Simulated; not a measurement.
Start of a relaxation of (CdSe)7/(MgSe)7 wurtzite (11-20) superlattice on MgSe (MgSe held in this type, which need not be the stable form):

```yaml
crystal:
  lattice:
    - [7.37385, 0.00000, 0.00000]
    - [0.00000, 6.86427, 0.00000]
    - [0.00000, 0.00000, 30.74788]
  atoms:
    - { symbol: Cd, position: [0.00000, 0.00000, 0.00000] }
    - { symbol: Se, position: [0.00000, 0.37600, 0.00000] }
    - { symbol: Cd, position: [0.66667, 0.50000, 0.00000] }
    - { symbol: Se, position: [0.66667, 0.87600, 0.00000] }
    - { symbol: Cd, position: [0.50000, 0.00000, 0.07362] }
    - { symbol: Se, position: [0.50000, 0.37600, 0.07362] }
    - { symbol: Cd, position: [0.16667, 0.50000, 0.07362] }
    - { symbol: Se, position: [0.16667, 0.87600, 0.07362] }
    - { symbol: Cd, position: [0.00000, 0.00000, 0.14725] }
    - { symbol: Se, position: [0.00000, 0.37600, 0.14725] }
    - { symbol: Cd, position: [0.66667, 0.50000, 0.14725] }
    - { symbol: Se, position: [0.66667, 0.87600, 0.14725] }
    - { symbol: Cd, position: [0.50000, 0.00000, 0.22087] }
    - { symbol: Se, position: [0.50000, 0.37600, 0.22087] }
    - { symbol: Cd, position: [0.16667, 0.50000, 0.22087] }
    - { symbol: Se, position: [0.16667, 0.87600, 0.22087] }
    - { symbol: Cd, position: [0.00000, 0.00000, 0.29450] }
    - { symbol: Se, position: [0.00000, 0.37600, 0.29450] }
    - { symbol: Cd, position: [0.66667, 0.50000, 0.29450] }
    - { symbol: Se, position: [0.66667, 0.87600, 0.29450] }
    - { symbol: Cd, position: [0.50000, 0.00000, 0.36812] }
    - { symbol: Se, position: [0.50000, 0.37600, 0.36812] }
    - { symbol: Cd, position: [0.16667, 0.50000, 0.36812] }
    - { symbol: Se, position: [0.16667, 0.87600, 0.36812] }
    - { symbol: Cd, position: [0.00000, 0.00000, 0.44175] }
    - { symbol: Se, position: [0.00000, 0.37600, 0.44175] }
    - { symbol: Cd, position: [0.66667, 0.50000, 0.44175] }
    - { symbol: Se, position: [0.66667, 0.87600, 0.44175] }
    - { symbol: Mg, position: [0.50000, 0.00000, 0.51317] }
    - { symbol: Se, position: [0.50000, 0.37600, 0.51317] }
    - { symbol: Mg, position: [0.16667, 0.50000, 0.51317] }
    - { symbol: Se, position: [0.16667, 0.87600, 0.51317] }
    - { symbol: Mg, position: [0.00000, 0.00000, 0.58241] }
    - { symbol: Se, position: [0.00000, 0.37600, 0.58241] }
    - { symbol: Mg, position: [0.66667, 0.50000, 0.58241] }
    - { symbol: Se, position: [0.66667, 0.87600, 0.58241] }
    - { symbol: Mg, position: [0.50000, 0.00000, 0.65164] }
    - { symbol: Se, position: [0.50000, 0.37600, 0.65164] }
    - { symbol: Mg, position: [0.16667, 0.50000, 0.65164] }
    - { symbol: Se, position: [0.16667, 0.87600, 0.65164] }
    - { symbol: Mg, position: [0.00000, 0.00000, 0.72087] }
    - { symbol: Se, position: [0.00000, 0.37600, 0.72087] }
    - { symbol: Mg, position: [0.66667, 0.50000, 0.72087] }
    - { symbol: Se, position: [0.66667, 0.87600, 0.72087] }
    - { symbol: Mg, position: [0.50000, 0.00000, 0.79011] }
    - { symbol: Se, position: [0.50000, 0.37600, 0.79011] }
    - { symbol: Mg, position: [0.16667, 0.50000, 0.79011] }
    - { symbol: Se, position: [0.16667, 0.87600, 0.79011] }
    - { symbol: Mg, position: [0.00000, 0.00000, 0.85934] }
    - { symbol: Se, position: [0.00000, 0.37600, 0.85934] }
    - { symbol: Mg, position: [0.66667, 0.50000, 0.85934] }
    - { symbol: Se, position: [0.66667, 0.87600, 0.85934] }
    - { symbol: Mg, position: [0.50000, 0.00000, 0.92857] }
    - { symbol: Se, position: [0.50000, 0.37600, 0.92857] }
    - { symbol: Mg, position: [0.16667, 0.50000, 0.92857] }
    - { symbol: Se, position: [0.16667, 0.87600, 0.92857] }
```

Level of theory: PBE (plane waves to 420 eV, PAW). Spin–orbit coupling is left out. Its k-point mesh 3×4×1, Fermi–Dirac width 0.01 eV.

Held fixed: cell quantities a, b, angles; free forces relaxed under 0.02 eV/Å.

**Question.** What does it relax into, and how much energy is released?

**Answer.** The energy falls by 0.423 eV, and the end has space group Pmc2_1, which the start had and the run cannot lower.

```yaml
crystal:
  lattice:
    - [7.37385, 0.00000, 0.00000]
    - [0.00000, 6.86427, 0.00000]
    - [0.00000, 0.00000, 30.81287]
  atoms:
    - { symbol: Cd, position: [0.99898, 0.99715, 0.99900] }
    - { symbol: Se, position: [0.01261, 0.38457, 0.99885] }
    - { symbol: Cd, position: [0.66768, 0.49715, 0.99900] }
    - { symbol: Se, position: [0.65406, 0.88457, 0.99885] }
    - { symbol: Cd, position: [0.49644, 0.99687, 0.07291] }
    - { symbol: Se, position: [0.51379, 0.38309, 0.07324] }
    - { symbol: Cd, position: [0.17023, 0.49687, 0.07291] }
    - { symbol: Se, position: [0.15288, 0.88309, 0.07324] }
    - { symbol: Cd, position: [0.99455, 0.99747, 0.14697] }
    - { symbol: Se, position: [0.01498, 0.38319, 0.14700] }
    - { symbol: Cd, position: [0.67212, 0.49747, 0.14697] }
    - { symbol: Se, position: [0.65169, 0.88319, 0.14700] }
    - { symbol: Cd, position: [0.49410, 0.99750, 0.22087] }
    - { symbol: Se, position: [0.51531, 0.38312, 0.22087] }
    - { symbol: Cd, position: [0.17257, 0.49750, 0.22087] }
    - { symbol: Se, position: [0.15136, 0.88312, 0.22087] }
    - { symbol: Cd, position: [0.99455, 0.99747, 0.29478] }
    - { symbol: Se, position: [0.01498, 0.38319, 0.29474] }
    - { symbol: Cd, position: [0.67212, 0.49747, 0.29478] }
    - { symbol: Se, position: [0.65169, 0.88319, 0.29474] }
    - { symbol: Cd, position: [0.49644, 0.99687, 0.36884] }
    - { symbol: Se, position: [0.51379, 0.38309, 0.36851] }
    - { symbol: Cd, position: [0.17023, 0.49687, 0.36884] }
    - { symbol: Se, position: [0.15288, 0.88309, 0.36851] }
    - { symbol: Cd, position: [0.99898, 0.99715, 0.44274] }
    - { symbol: Se, position: [0.01261, 0.38457, 0.44289] }
    - { symbol: Cd, position: [0.66768, 0.49715, 0.44274] }
    - { symbol: Se, position: [0.65406, 0.88457, 0.44289] }
    - { symbol: Mg, position: [0.49795, 0.99690, 0.51376] }
    - { symbol: Se, position: [0.49953, 0.37339, 0.51456] }
    - { symbol: Mg, position: [0.16872, 0.49690, 0.51376] }
    - { symbol: Se, position: [0.16714, 0.87339, 0.51456] }
    - { symbol: Mg, position: [0.99874, 0.99686, 0.58296] }
    - { symbol: Se, position: [0.00035, 0.37506, 0.58258] }
    - { symbol: Mg, position: [0.66793, 0.49686, 0.58296] }
    - { symbol: Se, position: [0.66631, 0.87506, 0.58258] }
    - { symbol: Mg, position: [0.49985, 0.99626, 0.65175] }
    - { symbol: Se, position: [0.50015, 0.37508, 0.65185] }
    - { symbol: Mg, position: [0.16682, 0.49626, 0.65175] }
    - { symbol: Se, position: [0.16651, 0.87508, 0.65185] }
    - { symbol: Mg, position: [0.99984, 0.99638, 0.72087] }
    - { symbol: Se, position: [0.00015, 0.37523, 0.72087] }
    - { symbol: Mg, position: [0.66683, 0.49638, 0.72087] }
    - { symbol: Se, position: [0.66652, 0.87523, 0.72087] }
    - { symbol: Mg, position: [0.49985, 0.99626, 0.79000] }
    - { symbol: Se, position: [0.50015, 0.37508, 0.78990] }
    - { symbol: Mg, position: [0.16682, 0.49626, 0.79000] }
    - { symbol: Se, position: [0.16651, 0.87508, 0.78990] }
    - { symbol: Mg, position: [0.99874, 0.99686, 0.85879] }
    - { symbol: Se, position: [0.00035, 0.37506, 0.85916] }
    - { symbol: Mg, position: [0.66793, 0.49686, 0.85879] }
    - { symbol: Se, position: [0.66631, 0.87506, 0.85916] }
    - { symbol: Mg, position: [0.49795, 0.99690, 0.92799] }
    - { symbol: Se, position: [0.49953, 0.37339, 0.92718] }
    - { symbol: Mg, position: [0.16872, 0.49690, 0.92799] }
    - { symbol: Se, position: [0.16714, 0.87339, 0.92718] }
```
